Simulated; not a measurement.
## Ti–O bond length (Å) in related cells

A. BaTiO3 (cubic perovskite, Pm-3m)
B. BaTiO3 (P4mm)
C. BaTiO3 (Amm2)
D. BaTiO3 (R3m)

Plane-wave PAW calculations with the program, its default PAW set. Each column's cells are at rest at that level. No structure search was made; lower ones may exist. Atoms count as bonded under 1.18 times the sum of their covalent radii (1.35 for H and a metal); two metal atoms count in their first shell alone, and not where both have two or more other neighbours. Mean, with the range where bonds differ.

```tsv
cell	r2SCAN
A	1.997
B	2.014 (1.821 to 2.291)
C	2.017 (1.852 to 2.208)
D	2.018 (1.872 to 2.163)
```

With r2SCAN the value is lowest for A and highest for D.
